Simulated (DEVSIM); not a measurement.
Structure: TiN/Si3N4/p-In0.53Ga0.47As capacitor, at 300 K.

| layer (left to right) | material | thickness (nm) | Na (cm⁻³) |
|---|---|---|---|
| 1 | Si3N4 | 28.0 | - |
| 2 | In0.53Ga0.47As | 6800 | 6.9e15 |

Metal gate on the left, work function 4.7 eV. Fixed charge at the semiconductor interface -1e10 cm⁻² (in units of +e); no interface traps.

Constants are typed, rounded textbook-type inputs, not results; the design itself was drawn at random and stands for no fabricated device. Values at 300 K.

| parameter | Si3N4 | In0.53Ga0.47As |
|---|---|---|
| gap (eV) | 5.1 | 0.74 |
| affinity (eV) | 2.1 | 4.51 |
| permittivity | 7.5 | 13.9 |
| Nc (cm⁻³) | - | 2.1e17 |
| Nv (cm⁻³) | - | 7.7e18 |

DEVSIM, 1D Poisson equation in equilibrium, Boltzmann statistics, complete ionisation; no quantum confinement or tunnelling. Metal contacts follow the ideal Schottky-Mott rule: no Fermi-level pinning, no interface dipoles.

The substrate doping was swept, all else fixed.

```tsv
substrate doping (cm^-3)	threshold voltage (band bending 2φF) (V)	flat-band voltage (V)	minimum of the low-frequency capacitance (μF/cm²)
3.4e14	0.06	-0.28	0.0126
6.9e14	0.09	-0.30	0.0162
1.4e15	0.13	-0.32	0.0211
3.4e15	0.19	-0.34	0.0293
6.9e15	0.26	-0.36	0.0379
1.4e16	0.35	-0.38	0.0488
```

From the first row to the last the threshold voltage (band bending 2φF) goes from 0.06 to 0.35. From the first row to the last the flat-band voltage goes from -0.28 to -0.38.
